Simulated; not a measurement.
**Effective masses and thermopower of BeTe under load (space group Imm2)**

Input:

```yaml
crystal:
  lattice:
    - [0.01392, 2.84178, 2.81850]
    - [2.84178, 0.01392, 2.81850]
    - [2.85570, 2.85570, 0.00000]
  atoms:
    - { symbol: Be, position: [0.99947, 0.99947, 0.00053] }
    - { symbol: Te, position: [0.75053, 0.75053, 0.74947] }
```

These are r2SCAN with spin-orbit coupling, rigid bands (plane waves, PAW) values and carry that method's errors. Condition of this run: uniaxial stress along [110] of -1 GPa (compression positive) (the target of the relaxation). Cell: cell and atoms relaxed with r2SCAN, then loaded as said.

band gap: 2.03 eV
electron conductivity mass (300 K, dilute): 0.29 (x), 0.29 (y), 1.06 (z) mₑ (along the cubic axes; under this load [110] and [1-10] differ from each other and from x and y)
hole conductivity mass (300 K, dilute): about 0.4 mₑ along x, y and z (not isotropic: [110] is heavier and [1-10] lighter)
effective density of states N_c (300 K): 1.1e19 cm⁻³
effective density of states N_v (300 K): 6.9e18 cm⁻³
density-of-states mass, electrons: 0.59 mₑ
density-of-states mass, holes: 0.42 mₑ
Seebeck coefficient, n-type 1e19 cm⁻³, 300 K: -252 μV/K along x and y (differs along z)
best n-type power factor at 300 K for τ = 10 fs (best of x, y and z; densities from 1e16 to 1e21 cm⁻³ tried, whether or not they can be reached): 11.3 μW/(cm·K²) at 1e20 cm⁻³
Seebeck coefficient, p-type 1e19 cm⁻³, 300 K: 234 μV/K
best p-type power factor at 300 K for τ = 10 fs (best of x, y and z; densities from 1e16 to 1e21 cm⁻³ tried, whether or not they can be reached): 5.4 μW/(cm·K²) at 1e20 cm⁻³

Rigid bands; masses and Seebeck coefficients take one relaxation time τ for all states and one kind of carrier; polarons and phonon drag are left out.
